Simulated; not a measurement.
Base system: ZrVF$_{6}$ (space group Fm-3m, No. 225; a = 8.1610 Å; ferromagnetic).

Method: plane-wave PAW DFT at the PBEsol+U (U_eff on d states: V 3.25 eV) level (unnamed code 420 eV), without spin-orbit coupling.

Each order is relaxed in cell and atoms; arrows give the starting signs on the magnetic atoms.

One change was made to it: antiparallel V moments (↑↓ start, q = (0, 1/2, 1/2) in the primitive cell's reciprocal basis, 16 atoms). Results:

| quantity | base | after |
|---|---|---|
| band gap | 2.91 eV | 2.93 eV |
| energy relative to the base (σ→0) | 0 meV/atom | 0 meV/atom |

The k-meshes differ (7×7×7 for the base, 6×6×4 after the change), so the small shift in the gap may come from the mesh. For comparison, the band gap in the other runs: non-magnetic gives zero; ↑↓ start, q = (0, 0, 1/2), 16 atoms gives 3.01 eV.

The magnetic state is the one reached from the starting moments; the real material's order can differ, and small cells can't hold many antiferromagnetic ones. Stability against distortions was not tested. Where the two band edges lie in opposite spin channels, the gap is a spin-flip gap. Spin-polarised in the final run: ↑↓ start, q = (0, 1/2, 1/2), 16 atoms, base and ↑↓ start, q = (0, 0, 1/2), 16 atoms; the other runs are not. The U values are a database's picks, fitted on other projectors than the ortho-atomic ones used here.
